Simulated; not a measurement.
A 65-atom cell of Na interstitial in zinc-blende ZnSe, charge +1, off equilibrium (a step of a relaxation). All values below come from PBE, PAW (plane waves to 420 eV). 2×2×2 shifted k-points, no spin polarisation. The relaxation began from host sites, with small random moves. Other starts of this defect can end lower.

```
65
Lattice="11.469 0.000 0.000 0.000 0.000 -11.469 0.000 11.469 0.000" Properties=species:S:1:pos:R:3 pbc="T T T"
Zn     0.001    -0.012    -0.001
Zn    -0.007     2.866    -2.867
Zn     2.864     2.859    -0.005
Zn     2.850    -0.003    -2.857
Se     1.414     4.291    -1.418
Se     1.426     1.425    -4.293
Se     4.288     1.418    -1.421
Se     4.236     4.341    -4.234
Zn    -0.003     5.746    -0.007
Zn     0.005     8.607    -2.850
Zn     2.856     8.597     0.007
Zn     2.795     5.795    -2.804
Se     1.431    10.030    -1.429
Se     1.417     7.181    -4.305
Se     4.300     7.181    -1.423
Se     4.283    10.025    -4.285
Zn     0.018    -0.011    -5.731
Zn    -0.001     2.871    -8.612
Zn     2.812     2.877    -5.762
Zn     2.814    -0.049    -8.656
Se     1.419     4.317    -7.176
Se     1.419     1.433   -10.050
Se     4.246     1.388    -7.225
Se     4.290     4.312   -10.052
Zn    -0.004     5.743    -5.720
Zn    -0.004     8.599    -8.613
Zn     2.859     8.609    -5.730
Zn     2.858     5.743    -8.621
Se     1.422    10.019    -7.169
Se     1.427     7.170   -10.039
Se     4.281     7.177    -7.183
Se     4.300    10.022   -10.044
Zn     5.732    -0.009     0.004
Zn     5.699     2.896    -2.827
Zn     8.610     2.860    -0.011
Zn     8.663    -0.075    -2.800
Se     7.170     4.304    -1.429
Se     7.197     1.379    -4.241
Se    10.045     1.436    -1.429
Se    10.034     4.304    -4.293
Zn     5.735     5.734    -0.008
Zn     5.724     8.598    -2.859
Zn     8.618     8.602     0.001
Zn     8.610     5.739    -2.852
Se     7.159    10.015    -1.419
Se     7.185     7.184    -4.289
Se    10.036     7.170    -1.432
Se    10.047    10.022    -4.307
Zn     5.725    -0.040    -5.719
Zn     5.780     2.903    -8.676
Zn     8.685     2.840    -5.759
Zn     8.604    -0.017    -8.613
Se     7.234     4.344    -7.241
Se     7.179     1.419   -10.050
Se    10.057     1.408    -7.186
Se    10.050     4.292   -10.055
Zn     5.772     5.834    -5.757
Zn     5.730     8.600    -8.606
Zn     8.606     8.617    -5.744
Zn     8.677     5.814    -8.681
Se     7.167    10.035    -7.176
Se     7.155     7.183   -10.053
Se    10.047     7.182    -7.159
Se    10.038    10.032   -10.041
Na     5.786     2.899    -5.718
```

Q: Which atoms (counted from 1) feel the largest forces, and how much energy is released by the end of this relaxation?

A: 
```json
[
 {"atom": "Zn34", "Fx": "0.05", "Fy": "-0.14", "Fz": "0.44", "size (eV/Å)": "0.46"},
 {"atom": "Se53", "Fx": "0.26", "Fy": "0.31", "Fz": "-0.09", "size (eV/Å)": "0.42"},
 {"atom": "Se38", "Fx": "0.32", "Fy": "-0.16", "Fz": "0.19", "size (eV/Å)": "0.41"}
]
```
Relaxation lowers the energy by 0.086 eV.
